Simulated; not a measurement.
## RbBr, response to strain

The parent structure is RbBr in the rock salt structure (space group Fm-3m, No. 225).

```
CELL_PARAMETERS angstrom
      0.00000     3.50886     3.50886
      3.50886     0.00000     3.50886
      3.50886     3.50886     0.00000
ATOMIC_POSITIONS crystal
  Rb 0.00000 0.00000 0.00000
  Br 0.50000 0.50000 0.50000
```

Cartesian axes are those of the cell as printed.

Strains are applied to the cell and any free atomic positions relax.

Calculations: Kohn–Sham DFT with the PBE functional, run with PAW and 420 eV plane waves, without spin-orbit coupling.

Notes on the quantities. energy relative to the base: free energy F.

```tsv
case	energy relative to the base	band gap	volume per atom
base	0 meV/atom	4.19 eV	43.20 Å³
tensor shear ε_xy = +1.71 %	[?]	[?]	43.19 Å³
tensor shear ε_xy = +1.43 %	[?]	4.17 eV	43.19 Å³
tensor shear ε_xy = +2.00 %	+0.9 meV/atom	[?]	43.18 Å³
tensor shear ε_xy = +1.14 %	+0.3 meV/atom	4.17 eV	43.20 Å³
tensor shear ε_xy = +0.86 %	+0.2 meV/atom	4.18 eV	43.20 Å³
tensor shear ε_xy = +0.29 %	0.0 meV/atom	4.19 eV	43.20 Å³
tensor shear ε_xy = +0.57 %	+0.1 meV/atom	4.18 eV	43.20 Å³
```

Problem. Some entries are withheld; estimate them.

Solution. 
- tensor shear ε_xy = +1.71 %, energy relative to the base: +0.7 meV/atom
- tensor shear ε_xy = +1.71 %, band gap: 4.16 eV
- tensor shear ε_xy = +1.43 %, energy relative to the base: +0.5 meV/atom
- tensor shear ε_xy = +2.00 %, band gap: 4.15 eV

Stability against distortions was not tested.
